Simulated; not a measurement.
Defect migration in BeS (F-43m): Be vacancy, charge state -2. These are PBE, PAW (plane waves to 420 eV) values and carry that method's errors.

Cell of 64 host sites held at the relaxed PBE lattice; a 2×2×2 k-point mesh shifted by half a step; Fermi-Dirac width 0.01 eV, spin-restricted; finite-size errors left in. Static, classical nuclei. The charge state is imposed; whether it is stable for some Fermi level was not computed. Forms of the defect that were not tried may lie lower.

The step: a nearby Be atom hops onto the vacant site; the atom moves 3.36 Å along (0.00, 0.49, -0.49) of the unit cell; the moving atom starts with neighbours S at 2.04, S at 2.13, 2 S at 2.14 Å and ends with S at 2.04, S at 2.13, 2 S at 2.14 Å.

Problem. Estimate the migration barrier of this step that PBE, PAW returns for this input.

Solution. 1.57 eV, the same both ways. At the saddle the moving atom has neighbours S at 1.97, 2 S at 2.43, 2 S at 2.45 Å. The saddle point's order was not checked, and it lies on a symmetry element of the cell, where a band can be held.
